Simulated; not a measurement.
DFT, PBE, plane waves, the program's default PAW files: diamond-structure Si with 1 P on Si sites, atoms displaced (Si63P), unrelaxed at the host's lattice constant, 64 atoms. Basis and mesh were picked for this test and aren't claimed converged.

```
Property                                                   Result
-----------------------------  ----------------------------------
cell                           10.86, 10.86, 10.86 Å; 90, 90, 90°
distance to the nearest atom                       2.25 to 2.37 Å
task                                                 single point
k mesh                                                      2×2×2
hamiltonian.xc                                                pbe
kind of files                                                 paw
scf.occupations.method                                   gaussian
scf.occupations.width                                     0.05 eV
output.forces                                                true
memory maximum (--max-ram)                                 200GiB
accuracy                                         medium (default)
basis.precision                                    auto (default)
basis.xc_grid                                         2 (default)
scf.eigensolver.kind                               auto (default)
scf.mixing.algorithm                               auto (default)
scf.mixing.preconditioner                          auto (default)
scf.convergence.dr2_threshold                     1e-06 (default)
scf.lower_state_search                            light (default)
k-points after symmetry                                         8
bands at the start                                            193
electrons                                                     257
plane waves at Γ                                            25173
cutoff (eV)                                                   420
FFT grid                                                 75×75×75
symmetry operations                                             1
```

Hardware: Arm Neoverse V2, 96 cores on 1 socket, no SMT, 1 L3 cache group.

Each time is the median wall time of two to five repeats, run one at a time on the otherwise empty machine; start-up is included. Unless noted, each process is bound to its own block of adjacent cores. The build: release build for Arm (Neoverse V2), one process with threads; another build can shift the numbers. Scratch files lie in a memory file system.

```tsv
cores	layout	wall time	speed-up over 4	efficiency	core-seconds
4	4 threads	27 s	1.0×	100 %	110
8	8 threads	14 s	1.9×	97 %	110
16	16 threads	7.8 s	3.4×	86 %	120
24	24 threads	5.9 s	4.6×	76 %	140
32	32 threads	4.9 s	5.5×	68 %	160
48	48 threads	3.9 s	6.8×	57 %	190
64	64 threads	3.4 s	7.8×	49 %	220
88	88 threads	2.7 s	9.8×	45 %	240
```

Efficiency, counted from 4 cores, is near one half at 64 cores. The shortest time, 2.7 s, comes at 88 cores. The share that grows most is that of set-up and steps outside the phases: from 1.7 % of the time on 4 cores to 10 % on 88. The largest part on 88 cores, band solves (diag), takes 22 s on 4 and 1.7 s there.

Keys are those of the program.
